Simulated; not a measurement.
MoPt₂ (Immm, No. 71)

These are PBE-D4 (plane waves, PAW) values and carry that method's errors.

Numerical settings: plane-wave cutoff 520 eV, no spin polarisation, scalar-relativistic PAW data made under PBE.

Cell (relaxed at this level):

```xyz
3
Lattice="-1.3781 1.9704 4.1443 1.3781 -1.9704 4.1443 1.3781 1.9704 -4.1443" Properties=species:S:1:pos:R:3 pbc="T T T"
Mo     0.0000     0.0000     0.0000
Pt     0.0000     0.0000     5.4985
Pt     0.0000     0.0000     2.7900
```

```json
{
  "equilibrium_volume_per_atom": "15.00 Å³/atom"
}
```

Note: the relaxation could not lower the start's symmetry, so the cell can be a saddle point above a distorted one; the bulk modulus comes from volumes at which shape and atoms were relaxed.

Spin–orbit coupling is not included.

Static lattice: no zero-point or thermal effects.

It cost around 50 core-minutes (rough) of CPU time.
